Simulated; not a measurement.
Consider this model of beta Ga2O3, N on a Ga site. The frame is taken from a snapshot of dynamics held at 600 K (mean kinetic temperature of the stretch 610 K), run with the CHGNet potential and a short-range wall. The name is that of the starting crystal, which the dynamics can distort; the cell is held at a set size, which can lie a per cent or two off the relaxed lattice, and any defect was built in by hand and is neutral. The stretch lasted under a few ps.

```
CELL_PARAMETERS angstrom
     12.59740     0.00000     0.00000
      0.00000     9.35605     0.00000
     -2.81457     0.00000    11.55099
ATOMIC_POSITIONS crystal
  Ga 0.10183 0.00602 0.40984
  Ga 0.40450 0.17006 0.10028
  Ga 0.15075 0.16092 0.14821
  Ga 0.33197 0.00729 0.33364
  O  0.16506 0.98153 0.05812
  O  0.32654 0.18039 0.45005
  O  0.17311 0.01708 0.28332
  O  0.33036 0.18376 0.21511
  O  0.50809 0.01661 0.14533
  O  0.00288 0.16138 0.38177
  Ga 0.59361 0.16057 0.39513
  Ga 0.88512 0.98401 0.09170
  Ga 0.66395 0.00384 0.16320
  Ga 0.84345 0.17444 0.34479
  O  0.64918 0.16771 0.06165
  O  0.82878 0.00599 0.45641
  O  0.67660 0.16584 0.29249
  O  0.82933 0.00456 0.21997
  O  0.99423 0.15805 0.11815
  O  0.50228 0.01122 0.39900
  Ga 0.08113 0.98005 0.90409
  Ga 0.39097 0.16600 0.59822
  Ga 0.14610 0.17829 0.65587
  Ga 0.33197 0.99970 0.84946
  O  0.17776 0.02547 0.56299
  O  0.33976 0.16968 0.95254
  O  0.17472 0.98237 0.78148
  O  0.32067 0.18285 0.72180
  O  0.49328 0.01407 0.63799
  O  0.02706 0.15548 0.88662
  Ga 0.57959 0.18126 0.89334
  Ga 0.90882 0.00190 0.60485
  Ga 0.64608 0.02109 0.66381
  Ga 0.85135 0.15208 0.84880
  O  0.67805 0.17798 0.55648
  O  0.83613 0.97983 0.93676
  O  0.67154 0.15939 0.78875
  O  0.83286 0.00059 0.71629
  O  0.98951 0.16344 0.63115
  O  0.48714 0.01999 0.87996
  Ga 0.08393 0.33276 0.39900
  Ga 0.41464 0.51283 0.09083
  Ga 0.15152 0.47392 0.15427
  Ga 0.34335 0.34237 0.33654
  O  0.16264 0.32742 0.05685
  O  0.33427 0.50089 0.44338
  O  0.16792 0.30860 0.28481
  O  0.32182 0.50700 0.21493
  O  0.49117 0.33947 0.13365
  O  0.00540 0.51037 0.36923
  Ga 0.57309 0.50599 0.38029
  Ga 0.90294 0.31180 0.10405
  Ga 0.65033 0.34533 0.16266
  Ga 0.84313 0.49475 0.33482
  O  0.66375 0.50023 0.05884
  O  0.85446 0.33845 0.44004
  O  0.66791 0.51684 0.28478
  O  0.82039 0.30986 0.21652
  O  0.98425 0.47442 0.11800
  O  0.50446 0.32607 0.38226
  Ga 0.10456 0.32107 0.89739
  Ga 0.40905 0.47650 0.60066
  Ga 0.16535 0.51051 0.66803
  Ga 0.34092 0.32778 0.84601
  O  0.15502 0.35211 0.55478
  O  0.32663 0.50544 0.94532
  O  0.17157 0.34441 0.78520
  O  0.33652 0.49426 0.72328
  O  0.50348 0.31383 0.63448
  O  0.01194 0.48402 0.87401
  Ga 0.59501 0.50577 0.89506
  Ga 0.91303 0.35421 0.59791
  Ga 0.66694 0.32248 0.67994
  Ga 0.84683 0.49372 0.84928
  O  0.66242 0.52383 0.54709
  O  0.83189 0.31020 0.94065
  O  0.67881 0.46766 0.80196
  O  0.83707 0.34210 0.72566
  O  0.00645 0.50897 0.62249
  O  0.49043 0.34605 0.87461
  Ga 0.10197 0.66424 0.41092
  Ga 0.41025 0.84669 0.10154
  Ga 0.14105 0.83002 0.15744
  Ga 0.33369 0.65304 0.33333
  O  0.15681 0.66561 0.06292
  O  0.33264 0.84393 0.44696
  O  0.17512 0.66533 0.29086
  O  0.33749 0.84070 0.23216
  O  0.50158 0.68131 0.12569
  O  0.00719 0.84192 0.38992
  Ga 0.56754 0.83648 0.37808
  Ga 0.91491 0.65626 0.10659
  Ga 0.66508 0.69167 0.15723
  Ga 0.85731 0.84179 0.36548
  O  0.66646 0.83686 0.04142
  O  0.84401 0.66173 0.44146
  O  0.68416 0.83729 0.29203
  O  0.82396 0.65153 0.21496
  O  0.98560 0.82726 0.15678
  O  0.49646 0.66591 0.36257
  Ga 0.10088 0.65198 0.90807
  Ga 0.41714 0.82881 0.59638
  Ga 0.17994 0.82887 0.65916
  Ga 0.35557 0.67394 0.84774
  O  0.18682 0.66935 0.55927
  O  0.35142 0.81692 0.95455
  O  0.19415 0.65971 0.78833
  O  0.34848 0.83605 0.73152
  O  0.47156 0.64624 0.61637
  O  0.01624 0.81085 0.87050
  Ga 0.58912 0.84823 0.88481
  Ga 0.92524 0.67234 0.59368
  N  0.65552 0.65521 0.60397
  Ga 0.82439 0.83613 0.82342
  O  0.66463 0.76872 0.54142
  O  0.84925 0.66200 0.95043
  O  0.66850 0.85632 0.77394
  O  0.83373 0.67684 0.72011
  O  0.00023 0.84278 0.62569
  O  0.51647 0.67809 0.88082
```

Level of theory: PBE, scalar-relativistic without spin-orbit coupling (plane waves to 420 eV, PAW). Sampling: the zone centre alone; Fermi-Dirac width 0.01 eV; collinear spin, started from moments on atoms next to the defect (it ended at a net 0.0 μB; no other start was tried, so the spin state can be metastable).

### Question
What static pressure (without the ions' kinetic part) does the frame have on this sampling and cutoff?

### Answer
-2.62 GPa

### Question
Give the DFT forces beside those of the CHGNet potential, and the mean absolute difference of the components.

### Answer

```json
[
 {"atom": "Ga1", "Fx": "-0.53", "Fy": "0.07", "Fz": "-0.64", "Fx CHGNet": "-0.32", "Fy CHGNet": "0.07", "Fz CHGNet": "-0.39"},
 {"atom": "Ga2", "Fx": "2.01", "Fy": "0.55", "Fz": "1.77", "Fx CHGNet": "1.65", "Fy CHGNet": "0.29", "Fz CHGNet": "1.49"},
 {"atom": "Ga3", "Fx": "-0.12", "Fy": "-0.46", "Fz": "0.98", "Fx CHGNet": "-0.04", "Fy CHGNet": "-0.27", "Fz CHGNet": "0.87"},
 {"atom": "Ga4", "Fx": "0.11", "Fy": "-0.08", "Fz": "1.38", "Fx CHGNet": "0.18", "Fy CHGNet": "0.04", "Fz CHGNet": "1.26"},
 {"atom": "O5", "Fx": "-0.09", "Fy": "0.62", "Fz": "0.32", "Fx CHGNet": "-0.24", "Fy CHGNet": "0.28", "Fz CHGNet": "0.28"},
 {"atom": "O6", "Fx": "0.19", "Fy": "-0.29", "Fz": "-2.19", "Fx CHGNet": "0.27", "Fy CHGNet": "-0.24", "Fz CHGNet": "-2.02"},
 {"atom": "O7", "Fx": "-0.29", "Fy": "-1.19", "Fz": "-0.13", "Fx CHGNet": "-0.30", "Fy CHGNet": "-1.01", "Fz CHGNet": "-0.19"},
 {"atom": "O8", "Fx": "-1.04", "Fy": "-1.07", "Fz": "0.71", "Fx CHGNet": "-0.96", "Fy CHGNet": "-0.84", "Fz CHGNet": "0.86"},
 {"atom": "O9", "Fx": "-2.13", "Fy": "-1.42", "Fz": "-0.34", "Fx CHGNet": "-1.76", "Fy CHGNet": "-1.34", "Fz CHGNet": "-0.23"},
 {"atom": "O10", "Fx": "0.38", "Fy": "0.28", "Fz": "-0.11", "Fx CHGNet": "0.39", "Fy CHGNet": "0.11", "Fz CHGNet": "-0.09"},
 {"atom": "Ga11", "Fx": "-0.42", "Fy": "1.41", "Fz": "1.84", "Fx CHGNet": "-0.27", "Fy CHGNet": "1.17", "Fz CHGNet": "1.68"},
 {"atom": "Ga12", "Fx": "2.11", "Fy": "0.19", "Fz": "1.50", "Fx CHGNet": "1.58", "Fy CHGNet": "0.21", "Fz CHGNet": "1.14"},
 {"atom": "Ga13", "Fx": "-0.01", "Fy": "0.36", "Fz": "-0.46", "Fx CHGNet": "0.01", "Fy CHGNet": "0.34", "Fz CHGNet": "-0.45"},
 {"atom": "Ga14", "Fx": "-0.15", "Fy": "-1.57", "Fz": "0.13", "Fx CHGNet": "-0.16", "Fy CHGNet": "-1.38", "Fz CHGNet": "0.21"},
 {"atom": "O15", "Fx": "0.51", "Fy": "0.72", "Fz": "-1.10", "Fx CHGNet": "0.44", "Fy CHGNet": "0.71", "Fz CHGNet": "-0.89"},
 {"atom": "O16", "Fx": "0.24", "Fy": "-0.28", "Fz": "-1.47", "Fx CHGNet": "0.38", "Fy CHGNet": "-0.26", "Fz CHGNet": "-1.40"},
 {"atom": "O17", "Fx": "0.89", "Fy": "0.30", "Fz": "-0.74", "Fx CHGNet": "0.68", "Fy CHGNet": "0.20", "Fz CHGNet": "-0.71"},
 {"atom": "O18", "Fx": "-0.94", "Fy": "-0.27", "Fz": "0.29", "Fx CHGNet": "-0.74", "Fy CHGNet": "-0.21", "Fz CHGNet": "0.33"},
 {"atom": "O19", "Fx": "-1.06", "Fy": "-1.64", "Fz": "-0.07", "Fx CHGNet": "-0.79", "Fy CHGNet": "-1.44", "Fz CHGNet": "-0.01"},
 {"atom": "O20", "Fx": "0.33", "Fy": "-1.68", "Fz": "-0.44", "Fx CHGNet": "0.19", "Fy CHGNet": "-1.36", "Fz CHGNet": "-0.73"},
 {"atom": "Ga21", "Fx": "1.88", "Fy": "-0.89", "Fz": "-0.66", "Fx CHGNet": "1.66", "Fy CHGNet": "-0.85", "Fz CHGNet": "-0.47"},
 {"atom": "Ga22", "Fx": "1.11", "Fy": "0.07", "Fz": "1.60", "Fx CHGNet": "0.82", "Fy CHGNet": "-0.07", "Fz CHGNet": "1.41"},
 {"atom": "Ga23", "Fx": "0.91", "Fy": "0.24", "Fz": "0.19", "Fx CHGNet": "0.76", "Fy CHGNet": "0.23", "Fz CHGNet": "0.06"},
 {"atom": "Ga24", "Fx": "0.53", "Fy": "-0.22", "Fz": "-0.61", "Fx CHGNet": "0.47", "Fy CHGNet": "-0.17", "Fz CHGNet": "-0.38"},
 {"atom": "O25", "Fx": "-0.08", "Fy": "-1.47", "Fz": "-0.41", "Fx CHGNet": "-0.29", "Fy CHGNet": "-1.25", "Fz CHGNet": "-0.36"},
 {"atom": "O26", "Fx": "-1.32", "Fy": "-0.38", "Fz": "-1.56", "Fx CHGNet": "-1.10", "Fy CHGNet": "-0.28", "Fz CHGNet": "-1.49"},
 {"atom": "O27", "Fx": "0.09", "Fy": "0.54", "Fz": "0.87", "Fx CHGNet": "0.02", "Fy CHGNet": "0.32", "Fz CHGNet": "0.66"},
 {"atom": "O28", "Fx": "-0.58", "Fy": "-0.69", "Fz": "-0.23", "Fx CHGNet": "-0.52", "Fy CHGNet": "-0.59", "Fz CHGNet": "-0.05"},
 {"atom": "O29", "Fx": "-0.36", "Fy": "-1.62", "Fz": "-0.68", "Fx CHGNet": "-0.29", "Fy CHGNet": "-1.16", "Fz CHGNet": "-0.68"},
 {"atom": "O30", "Fx": "-2.03", "Fy": "0.21", "Fz": "-0.80", "Fx CHGNet": "-1.93", "Fy CHGNet": "0.26", "Fz CHGNet": "-0.78"},
 {"atom": "Ga31", "Fx": "-0.79", "Fy": "-0.28", "Fz": "1.45", "Fx CHGNet": "-0.59", "Fy CHGNet": "-0.26", "Fz CHGNet": "1.20"},
 {"atom": "Ga32", "Fx": "0.88", "Fy": "-0.46", "Fz": "-0.16", "Fx CHGNet": "0.55", "Fy CHGNet": "-0.46", "Fz CHGNet": "-0.31"},
 {"atom": "Ga33", "Fx": "0.36", "Fy": "-0.06", "Fz": "0.46", "Fx CHGNet": "0.41", "Fy CHGNet": "-0.14", "Fz CHGNet": "0.11"},
 {"atom": "Ga34", "Fx": "0.37", "Fy": "0.77", "Fz": "-0.31", "Fx CHGNet": "0.34", "Fy CHGNet": "0.60", "Fz CHGNet": "-0.29"},
 {"atom": "O35", "Fx": "-0.70", "Fy": "-0.78", "Fz": "0.51", "Fx CHGNet": "-0.86", "Fy CHGNet": "-0.61", "Fz CHGNet": "0.65"},
 {"atom": "O36", "Fx": "0.38", "Fy": "1.04", "Fz": "0.26", "Fx CHGNet": "0.44", "Fy CHGNet": "0.77", "Fz CHGNet": "0.21"},
 {"atom": "O37", "Fx": "0.53", "Fy": "0.27", "Fz": "0.07", "Fx CHGNet": "0.35", "Fy CHGNet": "0.30", "Fz CHGNet": "-0.03"},
 {"atom": "O38", "Fx": "-1.46", "Fy": "0.52", "Fz": "1.30", "Fx CHGNet": "-1.38", "Fy CHGNet": "0.41", "Fz CHGNet": "1.49"},
 {"atom": "O39", "Fx": "0.64", "Fy": "2.41", "Fz": "0.17", "Fx CHGNet": "0.71", "Fy CHGNet": "2.21", "Fz CHGNet": "0.15"},
 {"atom": "O40", "Fx": "2.11", "Fy": "-1.11", "Fz": "0.07", "Fx CHGNet": "1.80", "Fy CHGNet": "-0.91", "Fz CHGNet": "0.08"},
 {"atom": "Ga41", "Fx": "0.24", "Fy": "0.35", "Fz": "-0.15", "Fx CHGNet": "0.33", "Fy CHGNet": "0.24", "Fz CHGNet": "-0.09"},
 {"atom": "Ga42", "Fx": "0.02", "Fy": "-0.13", "Fz": "1.02", "Fx CHGNet": "-0.04", "Fy CHGNet": "-0.07", "Fz CHGNet": "0.74"},
 {"atom": "Ga43", "Fx": "-0.47", "Fy": "1.86", "Fz": "0.87", "Fx CHGNet": "-0.37", "Fy CHGNet": "1.59", "Fz CHGNet": "0.73"},
 {"atom": "Ga44", "Fx": "-0.72", "Fy": "-1.02", "Fz": "0.71", "Fx CHGNet": "-0.50", "Fy CHGNet": "-0.83", "Fz CHGNet": "0.57"},
 {"atom": "O45", "Fx": "0.64", "Fy": "-0.89", "Fz": "-0.67", "Fx CHGNet": "0.48", "Fy CHGNet": "-0.73", "Fz CHGNet": "-0.48"},
 {"atom": "O46", "Fx": "0.16", "Fy": "-1.08", "Fz": "-0.62", "Fx CHGNet": "0.24", "Fy CHGNet": "-0.98", "Fz CHGNet": "-0.64"},
 {"atom": "O47", "Fx": "0.21", "Fy": "1.75", "Fz": "-0.70", "Fx CHGNet": "0.09", "Fy CHGNet": "1.48", "Fz CHGNet": "-0.62"},
 {"atom": "O48", "Fx": "0.35", "Fy": "-0.76", "Fz": "-0.60", "Fx CHGNet": "0.30", "Fy CHGNet": "-0.76", "Fz CHGNet": "-0.45"},
 {"atom": "O49", "Fx": "-0.16", "Fy": "0.56", "Fz": "-0.04", "Fx CHGNet": "-0.08", "Fy CHGNet": "0.56", "Fz CHGNet": "-0.04"},
 {"atom": "O50", "Fx": "0.55", "Fy": "-0.73", "Fz": "-0.05", "Fx CHGNet": "0.43", "Fy CHGNet": "-0.57", "Fz CHGNet": "0.01"},
 {"atom": "Ga51", "Fx": "1.06", "Fy": "-1.79", "Fz": "0.90", "Fx CHGNet": "0.74", "Fy CHGNet": "-1.54", "Fz CHGNet": "0.88"},
 {"atom": "Ga52", "Fx": "-0.29", "Fy": "0.11", "Fz": "-1.19", "Fx CHGNet": "-0.46", "Fy CHGNet": "-0.05", "Fz CHGNet": "-1.06"},
 {"atom": "Ga53", "Fx": "0.27", "Fy": "-0.38", "Fz": "-0.93", "Fx CHGNet": "0.23", "Fy CHGNet": "-0.48", "Fz CHGNet": "-0.89"},
 {"atom": "Ga54", "Fx": "-0.17", "Fy": "1.62", "Fz": "-0.23", "Fx CHGNet": "-0.08", "Fy CHGNet": "1.21", "Fz CHGNet": "-0.14"},
 {"atom": "O55", "Fx": "-0.41", "Fy": "0.27", "Fz": "-0.37", "Fx CHGNet": "-0.43", "Fy CHGNet": "0.24", "Fz CHGNet": "-0.29"},
 {"atom": "O56", "Fx": "-0.68", "Fy": "0.54", "Fz": "0.82", "Fx CHGNet": "-0.58", "Fy CHGNet": "0.50", "Fz CHGNet": "0.70"},
 {"atom": "O57", "Fx": "0.82", "Fy": "-1.29", "Fz": "-0.39", "Fx CHGNet": "0.61", "Fy CHGNet": "-0.99", "Fz CHGNet": "-0.31"},
 {"atom": "O58", "Fx": "-0.01", "Fy": "1.43", "Fz": "0.09", "Fx CHGNet": "0.00", "Fy CHGNet": "1.26", "Fz CHGNet": "0.06"},
 {"atom": "O59", "Fx": "1.12", "Fy": "1.39", "Fz": "0.72", "Fx CHGNet": "1.07", "Fy CHGNet": "1.23", "Fz CHGNet": "0.64"},
 {"atom": "O60", "Fx": "0.41", "Fy": "1.11", "Fz": "-0.26", "Fx CHGNet": "0.27", "Fy CHGNet": "0.90", "Fz CHGNet": "-0.22"},
 {"atom": "Ga61", "Fx": "-2.06", "Fy": "0.95", "Fz": "1.29", "Fx CHGNet": "-1.61", "Fy CHGNet": "0.78", "Fz CHGNet": "1.30"},
 {"atom": "Ga62", "Fx": "-0.17", "Fy": "-0.10", "Fz": "0.41", "Fx CHGNet": "-0.28", "Fy CHGNet": "-0.39", "Fz CHGNet": "0.32"},
 {"atom": "Ga63", "Fx": "1.29", "Fy": "-0.60", "Fz": "-0.05", "Fx CHGNet": "1.05", "Fy CHGNet": "-0.47", "Fz CHGNet": "-0.10"},
 {"atom": "Ga64", "Fx": "-0.45", "Fy": "1.43", "Fz": "-0.95", "Fx CHGNet": "-0.41", "Fy CHGNet": "1.14", "Fz CHGNet": "-0.64"},
 {"atom": "O65", "Fx": "-0.05", "Fy": "-0.95", "Fz": "0.39", "Fx CHGNet": "-0.17", "Fy CHGNet": "-0.79", "Fz CHGNet": "0.32"},
 {"atom": "O66", "Fx": "0.49", "Fy": "-0.19", "Fz": "0.16", "Fx CHGNet": "0.52", "Fy CHGNet": "-0.19", "Fz CHGNet": "0.27"},
 {"atom": "O67", "Fx": "1.56", "Fy": "-0.78", "Fz": "-1.47", "Fx CHGNet": "1.38", "Fy CHGNet": "-0.55", "Fz CHGNet": "-1.52"},
 {"atom": "O68", "Fx": "-0.97", "Fy": "-0.26", "Fz": "-0.16", "Fx CHGNet": "-0.81", "Fy CHGNet": "-0.21", "Fz CHGNet": "-0.09"},
 {"atom": "O69", "Fx": "-0.64", "Fy": "0.79", "Fz": "-0.39", "Fx CHGNet": "-0.41", "Fy CHGNet": "0.59", "Fz CHGNet": "-0.41"},
 {"atom": "O70", "Fx": "0.45", "Fy": "0.44", "Fz": "0.24", "Fx CHGNet": "0.13", "Fy CHGNet": "0.48", "Fz CHGNet": "0.16"},
 {"atom": "Ga71", "Fx": "-1.73", "Fy": "0.20", "Fz": "1.91", "Fx CHGNet": "-1.54", "Fy CHGNet": "0.20", "Fz CHGNet": "1.85"},
 {"atom": "Ga72", "Fx": "-0.11", "Fy": "-1.88", "Fz": "1.20", "Fx CHGNet": "-0.27", "Fy CHGNet": "-1.46", "Fz CHGNet": "0.85"},
 {"atom": "Ga73", "Fx": "-0.55", "Fy": "0.95", "Fz": "-0.28", "Fx CHGNet": "-0.36", "Fy CHGNet": "0.62", "Fz CHGNet": "-0.40"},
 {"atom": "Ga74", "Fx": "-0.04", "Fy": "0.81", "Fz": "-0.12", "Fx CHGNet": "0.05", "Fy CHGNet": "0.56", "Fz CHGNet": "-0.15"},
 {"atom": "O75", "Fx": "-0.65", "Fy": "1.54", "Fz": "0.18", "Fx CHGNet": "-0.11", "Fy CHGNet": "1.18", "Fz CHGNet": "0.22"},
 {"atom": "O76", "Fx": "0.60", "Fy": "0.06", "Fz": "1.14", "Fx CHGNet": "0.66", "Fy CHGNet": "0.07", "Fz CHGNet": "1.00"},
 {"atom": "O77", "Fx": "1.93", "Fy": "-0.39", "Fz": "-1.60", "Fx CHGNet": "1.64", "Fy CHGNet": "-0.33", "Fz CHGNet": "-1.52"},
 {"atom": "O78", "Fx": "-0.10", "Fy": "-0.37", "Fz": "-1.39", "Fx CHGNet": "-0.06", "Fy CHGNet": "-0.25", "Fz CHGNet": "-1.10"},
 {"atom": "O79", "Fx": "-0.33", "Fy": "-0.01", "Fz": "0.26", "Fx CHGNet": "-0.23", "Fy CHGNet": "0.01", "Fz CHGNet": "0.29"},
 {"atom": "O80", "Fx": "2.50", "Fy": "-0.10", "Fz": "0.69", "Fx CHGNet": "2.21", "Fy CHGNet": "-0.10", "Fz CHGNet": "0.64"},
 {"atom": "Ga81", "Fx": "-0.87", "Fy": "0.70", "Fz": "-0.90", "Fx CHGNet": "-0.60", "Fy CHGNet": "0.59", "Fz CHGNet": "-0.64"},
 {"atom": "Ga82", "Fx": "0.83", "Fy": "0.03", "Fz": "2.59", "Fx CHGNet": "0.68", "Fy CHGNet": "0.22", "Fz CHGNet": "2.22"},
 {"atom": "Ga83", "Fx": "0.38", "Fy": "-0.39", "Fz": "0.71", "Fx CHGNet": "0.30", "Fy CHGNet": "-0.31", "Fz CHGNet": "0.70"},
 {"atom": "Ga84", "Fx": "-0.04", "Fy": "1.90", "Fz": "0.92", "Fx CHGNet": "-0.01", "Fy CHGNet": "1.70", "Fz CHGNet": "0.86"},
 {"atom": "O85", "Fx": "-0.17", "Fy": "-0.80", "Fz": "1.16", "Fx CHGNet": "-0.20", "Fy CHGNet": "-0.59", "Fz CHGNet": "0.96"},
 {"atom": "O86", "Fx": "0.18", "Fy": "0.09", "Fz": "-0.34", "Fx CHGNet": "0.29", "Fy CHGNet": "0.01", "Fz CHGNet": "-0.36"},
 {"atom": "O87", "Fx": "-0.41", "Fy": "0.44", "Fz": "-0.69", "Fx CHGNet": "-0.47", "Fy CHGNet": "0.38", "Fz CHGNet": "-0.69"},
 {"atom": "O88", "Fx": "0.21", "Fy": "0.08", "Fz": "-1.42", "Fx CHGNet": "0.25", "Fy CHGNet": "0.00", "Fz CHGNet": "-1.22"},
 {"atom": "O89", "Fx": "-0.40", "Fy": "-0.34", "Fz": "0.31", "Fx CHGNet": "-0.31", "Fy CHGNet": "-0.31", "Fz CHGNet": "0.41"},
 {"atom": "O90", "Fx": "2.19", "Fy": "-0.46", "Fz": "0.34", "Fx CHGNet": "1.79", "Fy CHGNet": "-0.33", "Fz CHGNet": "0.35"},
 {"atom": "Ga91", "Fx": "1.13", "Fy": "-0.02", "Fz": "-0.26", "Fx CHGNet": "0.80", "Fy CHGNet": "0.08", "Fz CHGNet": "0.00"},
 {"atom": "Ga92", "Fx": "-0.64", "Fy": "-0.90", "Fz": "-0.29", "Fx CHGNet": "-0.66", "Fy CHGNet": "-0.62", "Fz CHGNet": "-0.08"},
 {"atom": "Ga93", "Fx": "-0.06", "Fy": "-1.88", "Fz": "-0.52", "Fx CHGNet": "-0.03", "Fy CHGNet": "-1.48", "Fz CHGNet": "-0.49"},
 {"atom": "Ga94", "Fx": "-1.49", "Fy": "-0.15", "Fz": "-0.71", "Fx CHGNet": "-1.31", "Fy CHGNet": "-0.09", "Fz CHGNet": "-0.60"},
 {"atom": "O95", "Fx": "0.22", "Fy": "1.06", "Fz": "1.41", "Fx CHGNet": "0.06", "Fy CHGNet": "0.91", "Fz CHGNet": "1.28"},
 {"atom": "O96", "Fx": "0.09", "Fy": "0.33", "Fz": "0.41", "Fx CHGNet": "0.14", "Fy CHGNet": "0.31", "Fz CHGNet": "0.38"},
 {"atom": "O97", "Fx": "-1.05", "Fy": "0.31", "Fz": "-0.64", "Fx CHGNet": "-0.99", "Fy CHGNet": "0.21", "Fz CHGNet": "-0.46"},
 {"atom": "O98", "Fx": "0.21", "Fy": "0.28", "Fz": "-0.05", "Fx CHGNet": "0.33", "Fy CHGNet": "0.17", "Fz CHGNet": "0.02"},
 {"atom": "O99", "Fx": "0.53", "Fy": "0.56", "Fz": "-1.09", "Fx CHGNet": "0.69", "Fy CHGNet": "0.39", "Fz CHGNet": "-1.21"},
 {"atom": "O100", "Fx": "-1.29", "Fy": "0.95", "Fz": "-0.15", "Fx CHGNet": "-1.06", "Fy CHGNet": "0.98", "Fz CHGNet": "-0.06"},
 {"atom": "Ga101", "Fx": "-0.17", "Fy": "-0.47", "Fz": "-1.65", "Fx CHGNet": "0.03", "Fy CHGNet": "-0.55", "Fz CHGNet": "-1.31"},
 {"atom": "Ga102", "Fx": "-0.37", "Fy": "-0.28", "Fz": "0.70", "Fx CHGNet": "-0.35", "Fy CHGNet": "-0.10", "Fz CHGNet": "0.55"},
 {"atom": "Ga103", "Fx": "-0.66", "Fy": "1.30", "Fz": "0.83", "Fx CHGNet": "-0.50", "Fy CHGNet": "1.10", "Fz CHGNet": "0.60"},
 {"atom": "Ga104", "Fx": "0.45", "Fy": "-1.61", "Fz": "-1.05", "Fx CHGNet": "0.40", "Fy CHGNet": "-1.38", "Fz CHGNet": "-0.86"},
 {"atom": "O105", "Fx": "-0.78", "Fy": "0.30", "Fz": "0.32", "Fx CHGNet": "-0.83", "Fy CHGNet": "0.30", "Fz CHGNet": "0.31"},
 {"atom": "O106", "Fx": "-1.24", "Fy": "2.03", "Fz": "-1.00", "Fx CHGNet": "-1.10", "Fy CHGNet": "1.69", "Fz CHGNet": "-0.84"},
 {"atom": "O107", "Fx": "-1.55", "Fy": "0.62", "Fz": "-0.10", "Fx CHGNet": "-1.44", "Fy CHGNet": "0.61", "Fz CHGNet": "-0.17"},
 {"atom": "O108", "Fx": "-1.09", "Fy": "0.14", "Fz": "-1.00", "Fx CHGNet": "-0.94", "Fy CHGNet": "0.12", "Fz CHGNet": "-0.85"},
 {"atom": "O109", "Fx": "1.35", "Fy": "2.21", "Fz": "0.14", "Fx CHGNet": "1.23", "Fy CHGNet": "2.14", "Fz CHGNet": "0.26"},
 {"atom": "O110", "Fx": "-0.98", "Fy": "0.58", "Fz": "-0.03", "Fx CHGNet": "-0.92", "Fy CHGNet": "0.53", "Fz CHGNet": "-0.04"},
 {"atom": "Ga111", "Fx": "-1.12", "Fy": "0.83", "Fz": "0.62", "Fx CHGNet": "-0.86", "Fy CHGNet": "0.84", "Fz CHGNet": "0.53"},
 {"atom": "Ga112", "Fx": "-1.69", "Fy": "0.92", "Fz": "1.62", "Fx CHGNet": "-1.53", "Fy CHGNet": "0.72", "Fz CHGNet": "1.18"},
 {"atom": "N113", "Fx": "1.03", "Fy": "-0.14", "Fz": "-1.16", "Fx CHGNet": "0.41", "Fy CHGNet": "0.00", "Fz CHGNet": "-1.67"},
 {"atom": "Ga114", "Fx": "1.10", "Fy": "-2.84", "Fz": "-0.35", "Fx CHGNet": "0.93", "Fy CHGNet": "-2.11", "Fz CHGNet": "-0.31"},
 {"atom": "O115", "Fx": "-1.06", "Fy": "-1.06", "Fz": "0.15", "Fx CHGNet": "-0.48", "Fy CHGNet": "-1.19", "Fz CHGNet": "0.32"},
 {"atom": "O116", "Fx": "-0.34", "Fy": "-0.03", "Fz": "-0.71", "Fx CHGNet": "-0.19", "Fy CHGNet": "0.00", "Fz CHGNet": "-0.66"},
 {"atom": "O117", "Fx": "-0.22", "Fy": "0.66", "Fz": "-0.34", "Fx CHGNet": "-0.31", "Fy CHGNet": "0.67", "Fz CHGNet": "-0.24"},
 {"atom": "O118", "Fx": "0.96", "Fy": "-0.62", "Fz": "-0.43", "Fx CHGNet": "0.99", "Fy CHGNet": "-0.61", "Fz CHGNet": "-0.15"},
 {"atom": "O119", "Fx": "0.81", "Fy": "-0.50", "Fz": "-0.10", "Fx CHGNet": "0.80", "Fy CHGNet": "-0.57", "Fz CHGNet": "-0.05"},
 {"atom": "O120", "Fx": "-0.38", "Fy": "-0.96", "Fz": "-0.43", "Fx CHGNet": "-0.23", "Fy CHGNet": "-0.95", "Fz CHGNet": "-0.55"}
]
```
(forces in eV/Å)
Mean absolute difference 0.138 eV/Å against an r.m.s. DFT component of 0.92 eV/Å.
